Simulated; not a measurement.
A calculation on HgO (P3₂21, No. 154, 6 atoms in the cell; start mp-1077107; a measured phase of this formula has another space group) returned lattice constant a 3.662 Å, lattice parameter c 8.842 Å, cohesive energy 2.19 eV/atom.

Q: Which level of theory produced these numbers?
A) LDA
B) PBE
C) PBEsol
D) PBE-D3(BJ)

A: D, PBE-D3(BJ)

The others give: PBEsol 3.615 Å, 8.743 Å, 2.34 eV/atom; PBE 3.810 Å, 9.012 Å, 1.96 eV/atom; LDA 3.522 Å, 8.618 Å, 2.90 eV/atom.

Unless a cell is named, each level is at its own relaxed cell (LDA 15.43, PBE 18.88, PBE-D3(BJ) 17.12, PBEsol 16.49 Å³/atom).

Caveats: the relaxation could not lower the start's symmetry, so the cell can be a saddle point above a distorted one (PBEsol, PBE, LDA, PBE-D3(BJ)). The program's density-functional and Hartree–Fock values are scalar-relativistic unless marked +SOC, with PAW data made under PBE.

A start named mp-… is a Materials Project structure, which need not be a measured phase.
